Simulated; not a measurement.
Start from PbI2 in the CdI2 type structure (space group P-3m1, No. 164; a = 4.560 Å, c = 7.054 Å).

Level of theory: r2SCAN+rVV10, PAW, 500 eV (without spin-orbit coupling).

One change was made to it. Results:

The volume per atom grows by 2.52 Å³ to 44.86 Å³; the gap character (in this cell's own zone, which can be folded) comes out as indirect, K–Γ (83 % along) → Γ; the energy rises by 15 meV/atom; the band gap goes up by 0.11 eV to 2.69 eV; the widest gap between layers amounts to 4.12 Å.

**Question.** Which of these changes matches the shifts? (Here a₁ and a₂ are in-plane lattice vectors at an acute angle to each other, not the obtuse pair of the standard hexagonal cell.)
A) one layer a cell, next layer shifted by 2(a₁+a₂)/3, start R-3m
B) one layer a cell, next layer shifted by (a₁+a₂)/3, start R-3m
C) one layer a cell, next layer shifted by [0, 0], start P-3m1
D) two layers a cell, second shifted by (a₁+a₂)/3, start P-3m1

**Answer.** D, two layers a cell, second shifted by (a₁+a₂)/3, start P-3m1. This cell has two unequal gaps between layers; 4.12 Å is the wider one. For comparison, the band gap in the other runs: one layer a cell, next layer shifted by (a₁+a₂)/3, start R-3m gives 2.60 eV; one layer a cell, next layer shifted by 2(a₁+a₂)/3, start R-3m gives 2.68 eV; one layer a cell, next layer shifted by [0, 0], start P-3m1 gives 2.58 eV.

With I and Pb present, leaving out spin-orbit coupling can shift gaps and masses markedly. Each relaxation kept the symmetry of its starting cell; stability was not tested. Labels are those of the standard path for the cell's own space group.
